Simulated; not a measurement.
**CaSi2 (space group P-3m1, No. 164)**

Space group P-3m1 (No. 164); a = 3.8808 Å, b = 3.8808 Å, c = 4.9298 Å, α = 90.00°, β = 90.00°, γ = 120.00°

```csv
atom,site,symmetry,x,y,z
Ca,1a,-3m.,0.0000,0.0000,0.0000
Si,2d,3m.,0.3333,0.6667,0.4145
```

Method: r2SCAN (plane waves to 500 eV, PAW, without spin-orbit coupling). Settings: 14×14×10 k-points, 0.05 eV Fermi–Dirac smearing.

```json
{
  "volume_per_atom": "21.43 Å³",
  "density": "2.49 g/cm³",
  "band_gap": "zero",
  "total_energy": "-1033.680 eV/atom (σ→0; compares only within this code and set-up)"
}
```

Whether these cells are dynamically stable was not tested. The final runs are not spin-polarised.

The program is a code for electronic structure.
